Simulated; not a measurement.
# TlBr: strain along the normal

TlBr (CsCl type, Pm-3m, 29.992 Å³/atom at rest) under an equal strain ε in the (111) plane with the normal axis free, as in a coherent film. PBEsol in a plane-wave DFT program (PAW, default set), 420 eV, 9×9×9 Γ-centred mesh, Fermi-Dirac smearing 0.05 eV; ions are relaxed within the symmetry of each cell.

Here s stands for strain and y for normal strain.

```csv
strain (%),normal strain (%)
-2.50,?
-1.25,1.36
-0.83,0.87
-0.42,0.42
0.00,0.00
0.42,-0.41
0.83,-0.78
1.25,-1.13
```

### Question
Using a straight line, estimate the missing y at s = -2.50 from the other rows, showing the fit.

### Answer
Means: s 0, y 0.047. About the means, the sum of products is -4.8306 and the sum of squares of s is 4.8556; the slope is their ratio. Least squares gives y = 0.047 - 0.9949·s. Residuals (row less fit): 0.069, -0.003, -0.045, -0.047, -0.039, -0.001, 0.067; standard error 0.055 (degrees of freedom: 5). The slope, -0.99 ± 0.02, is the elastic response of the normal axis. At the withheld row, y = 0.047 - 0.9949 × (-2.50) = 2.534%. The calculation gives 3.23%, 0.696% above the prediction (16.0 % of the range of y in the table). The row lies outside the fitted rows, so this is an extrapolation. From the scatter of the fitted rows alone, a prediction at this place has a standard error of 0.085%, so the miss is 8.2 times that.

One order more, fitted to all 13 runs of the series, follows each within 0.06, so the miss is the next term of a smooth law. The primitive cell can neither tilt nor turn polar against its symmetry, as such crystals can under strain. Rows are the converged runs of the series near zero and its far end; series whose fitted rows scatter by over a few per cent of the range, as at a crossing or softening among them, aren't shown in this form. Most that stay on the fit to the last digits aren't either.
